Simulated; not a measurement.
A structure of Au-slab on WC-type WC(0001), W-ended-slab (a run towards one local minimum of the spacing) (layers strained to one cell) off equilibrium:

```yaml
crystal:
  lattice:
    - [2.86725, 0.00000, 0.00000]
    - [-1.43363, 2.48311, 0.00000]
    - [0.00000, 0.00000, 35.87100]
  atoms:
    - { symbol: W, position: [0.33333, 0.66667, 0.25090] }
    - { symbol: C, position: [0.66667, 0.33333, 0.29049] }
    - { symbol: W, position: [0.33333, 0.66667, 0.33007] }
    - { symbol: C, position: [0.66667, 0.33333, 0.36966] }
    - { symbol: W, position: [0.33333, 0.66667, 0.40924] }
    - { symbol: C, position: [0.66667, 0.33333, 0.44883] }
    - { symbol: W, position: [0.33333, 0.66667, 0.48842] }
    - { symbol: Au, position: [0.66667, 0.33333, 0.55114] }
    - { symbol: Au, position: [0.33333, 0.66667, 0.61713] }
    - { symbol: Au, position: [0.00000, 0.00000, 0.68312] }
    - { symbol: Au, position: [0.66667, 0.33333, 0.74911] }
```

Level of theory: PBE+D3(BJ) (plane waves to 420 eV, PAW). No spin–orbit coupling. Its k-point mesh 18×18×1, Fermi–Dirac width 0.05 eV. A dipole correction is on.

Problem. What forces act on the atoms (eV/Å, in the order given)?

Solution. 
```
atom     Fx     Fy      Fz
----  -----  -----  ------
W1    0.000  0.000   0.836
C2    0.000  0.000  -0.736
W3    0.000  0.000  -0.273
C4    0.000  0.000   0.046
W5    0.000  0.000   0.169
C6    0.000  0.000   0.722
W7    0.000  0.000  -0.998
Au8   0.000  0.000   0.013
Au9   0.000  0.000   0.063
Au10  0.000  0.000  -0.205
Au11  0.000  0.000   0.362
```
